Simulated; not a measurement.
A 120-atom cell of S on the O site in beta Ga2O3, charge 0, off equilibrium (a step of a relaxation). The numbers are results of PBE, PAW (plane waves to 420 eV), not measurements. 2×2×2 shifted k-points, no spin polarisation. The relaxation began from host sites, with small random moves. Other starts of this defect can end lower.

```
120
Lattice="12.455 0.000 0.002 0.000 9.250 0.000 -2.785 0.000 11.420" Properties=species:S:1:pos:R:3 pbc="T T T"
Ga    -0.028     0.028     4.505
Ga     1.590     1.529     1.820
Ga     3.318    -0.024     3.865
Ga     4.827     1.541     1.166
Ga     6.240     1.550     4.543
Ga     7.769    -0.006     1.799
Ga     9.533     1.540     3.913
Ga    11.074     0.027     1.126
O     -0.995     1.526     4.187
O      1.860     0.047     0.652
S      1.328     0.011     3.255
O      3.421     1.514     2.527
O      3.010     1.531     5.090
O      5.817     0.006     1.461
O      5.291    -0.034     4.254
O      8.113     1.534     0.628
O      7.601     1.542     3.216
O      9.687    -0.005     2.496
O      9.177    -0.009     5.088
O     12.008     1.586     1.460
Ga    -1.381    -0.001    10.239
Ga     0.152     1.539     7.500
Ga     1.910     0.001     9.635
Ga     3.424     1.542     6.876
Ga     4.853     1.549    10.248
Ga     6.378    -0.006     7.509
Ga     8.139     1.548     9.626
Ga     9.652    -0.002     6.891
O     -2.370     1.542     9.950
O      0.473     0.039     6.375
O     -0.008     0.007     8.934
O      2.058     1.540     8.193
O      1.565     1.542    10.791
O      4.430     0.005     7.184
O      3.854     0.008     9.957
O      6.725     1.548     6.332
O      6.207     1.544     8.927
O      8.292    -0.002     8.190
O      7.787    -0.009    10.799
O     10.651     1.534     7.176
Ga     0.026     3.136     4.563
Ga     1.540     4.617     1.794
Ga     3.356     3.092     3.900
Ga     4.821     4.621     1.181
Ga     6.239     4.633     4.534
Ga     7.765     3.092     1.793
Ga     9.517     4.627     3.918
Ga    11.041     3.087     1.176
O     -0.984     4.619     4.251
O      1.885     3.082     0.615
O      1.365     3.027     3.239
O      3.455     4.625     2.497
O      2.956     4.632     5.087
O      5.824     3.086     1.475
O      5.244     3.088     4.238
O      8.110     4.620     0.618
O      7.604     4.634     3.222
O      9.692     3.082     2.495
O      9.177     3.092     5.087
O     12.040     4.628     1.470
Ga    -1.384     3.085    10.255
Ga     0.141     4.630     7.511
Ga     1.906     3.085     9.618
Ga     3.430     4.621     6.891
Ga     4.850     4.626    10.240
Ga     6.369     3.083     7.514
Ga     8.128     4.632     9.626
Ga     9.649     3.087     6.885
O     -2.375     4.634     9.956
O      0.495     3.088     6.340
O     -0.016     3.075     8.931
O      2.070     4.630     8.205
O      1.568     4.627    10.796
O      4.431     3.083     7.168
O      3.848     3.081     9.947
O      6.714     4.632     6.335
O      6.217     4.622     8.926
O      8.301     3.086     8.201
O      7.793     3.089    10.796
O     10.651     4.619     7.173
Ga     0.036     6.165     4.593
Ga     1.550     7.730     1.740
Ga     3.296     6.108     3.928
Ga     4.825     7.714     1.166
Ga     6.246     7.703     4.535
Ga     7.759     6.165     1.802
Ga     9.521     7.714     3.923
Ga    11.058     6.169     1.174
O     -0.972     7.672     4.290
O      1.883     6.164     0.615
O      1.411     6.119     3.239
O      3.402     7.694     2.469
O      2.979     7.747     5.123
O      5.814     6.162     1.470
O      5.246     6.171     4.252
O      8.114     7.700     0.622
O      7.614     7.708     3.227
O      9.688     6.159     2.492
O      9.175     6.171     5.081
O     12.021     7.678     1.512
Ga    -1.373     6.163    10.243
Ga     0.139     7.715     7.502
Ga     1.902     6.169     9.634
Ga     3.428     7.706     6.874
Ga     4.846     7.709    10.258
Ga     6.370     6.168     7.514
Ga     8.131     7.700     9.625
Ga     9.659     6.168     6.875
O     -2.379     7.717     9.957
O      0.484     6.163     6.336
O     -0.007     6.169     8.928
O      2.061     7.702     8.203
O      1.566     7.710    10.802
O      4.424     6.169     7.170
O      3.846     6.159     9.956
O      6.721     7.715     6.340
O      6.207     7.710     8.927
O      8.295     6.172     8.192
O      7.788     6.174    10.793
O     10.665     7.710     7.179
```

**Question.** Which atoms (counted from 1) feel the largest forces, and how much energy is released by the end of this relaxation?

**Answer.** 
| atom | Fx | Fy | Fz | size (eV/Å) |
|---|---|---|---|---|
| Ga1 | -7.23 | -0.62 | 8.04 | 10.83 |
| S11 | 3.07 | -0.93 | -3.50 | 4.74 |
| Ga3 | 4.00 | -0.08 | 2.22 | 4.57 |
| Ga2 | -0.83 | 3.51 | -2.44 | 4.36 |
| Ga82 | -0.27 | -2.71 | -1.54 | 3.12 |
| O12 | 1.80 | 0.57 | -1.02 | 2.15 |
Relaxation lowers the energy by 3.32 eV.
